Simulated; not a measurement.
Consider CsSnI3 in the cubic perovskite structure (space group Pm-3m, No. 221; a = 6.271 Å). Axes: x, y, z lie along the cube axes.

Structures relaxed with the program, PBE, PAW, cutoff 420 eV, spin-orbit coupling left out.

Base:

Simulated powder pattern, Cu Kα1, λ = 1.54056 Å (kinematic, ideal powder, no thermal factors, no anomalous dispersion; the 10 strongest lines at most, above 2 %, up to 2θ = 90°):

```csv
2θ (°),I/Imax (%),hkl
14.11,18,(100)
20.01,18,(110)
24.57,74,(111)
28.44,100,(200)
40.66,75,(220)
48.08,35,(311)
50.36,27,(222)
64.74,14,(331)
66.64,34,(420)
73.99,25,(422)
```

The change: strain tensor (xx, yy, zz, yz, xz, xy) = (+1.37, −0.52, +0.33, +1.84, +1.50, +0.95) %, atoms relaxed at fixed cell.

Q: Where do the lines fall after the change?

A: 
Simulated powder pattern, Cu Kα1, λ = 1.54056 Å (kinematic, ideal powder, no thermal factors, no anomalous dispersion; the 10 strongest lines at most, above 2 %, up to 2θ = 90°):

```
2θ (°)  I/Imax (%)       hkl
------  ----------  --------
23.78           58     (111)
24.57           54  (-1 1 1)
24.70           53  (1 -1 1)
24.88           52  (1 1 -1)
28.06          100     (200)
28.37           97     (002)
28.61           95     (020)
39.71           39     (202)
39.95           38     (022)
40.12           38     (220)
```

The indices refer to the base's conventional cell; one index is shown for lines that coincide. The space group is now P-1 (No. 2).

Whether these cells are dynamically stable was not tested. Many cubic perovskites are stable only at high temperature; tilts and polar distortions were not tested.
